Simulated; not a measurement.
Ru vacancy + Cu on the Ru site (V_Ru+Cu_Ru) (hcp Ru host)

These are PBE, PAW (plane waves to 420 eV) values and carry that method's errors. Cell and caveats: 48-site cell; 4×4×4 shifted k-points; start: the Ru site; Ru 2.72 Å away; no Hubbard U; energies good to tenths of an eV; the relaxation kept the symmetry of the starting site; relaxed from one start, so a lower configuration may exist; flagged in the runs: a host that isn't quite at rest in this cell.

Neighbours after relaxation, in Å: of the emptied site: Ru 2.63, Ru 2.63, Ru 2.64, Ru 2.64, Ru 2.66, Ru 2.66, Cu 2.69, Ru 2.70 (the shell may go on); of the Cu atom: Ru 2.67, Ru 2.67, Ru 2.67, Ru 2.67, Ru 2.68, Ru 2.68, Ru 2.73, Ru 2.73 (the shell may go on).

Formation energies E_f are those of the neutral cell. Chemical conditions: host crystal and elements as references (Δμ(Ru) = 0.00 eV, Δμ(Cu) = 0.00 eV; Cu taken from its element, since no compound that bounds it was computed at this level; only phases computed here count, gases as isolated molecules at 0 K). Reference phases: Cu: fcc Cu, Ru: hcp Ru.

| charge | moment (μB) | largest move off a lattice site (Å) | E_f, host crystal and elements as references (eV) |
|---|---|---|---|
| 0 | not spin-polarised | 0.04 | 3.42 |

Flagged in the runs: a host that isn't quite at rest in this cell.

All states together cost roughly 40 core-minutes.
